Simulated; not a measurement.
Consider the following.

```xyz
3
Lattice="3.3293 0.0000 0.0000 -1.6646 2.8832 0.0000 0.0000 0.0000 5.6753" Properties=species:S:1:pos:R:3 pbc="T T T"
Ta     0.0000     0.0000     0.0000
S      0.0000     1.9222     1.5299
S      1.6646     0.9611     4.1455
```

No spin polarisation.

All numbers come from PBEsol-D3(BJ) (PAW, without spin-orbit coupling), earlier PAW set. Settings: 20×20×11 k-points, 0.1 eV Fermi–Dirac smearing.

Q: What is the computed pressure (mean of the normal stresses, compression positive)?

A: -3.0 GPa.

Q: Predict the band gap.

A: Zero.

The cells carry an imposed strain or load. Whether these cells are dynamically stable was not tested. The final runs are not spin-polarised. The cell was made from TaS2 in the CdI2 type structure (space group P-3m1, No. 164; layered, stacked along the Cartesian z axis) by this change: isotropic strain +1.57 %.
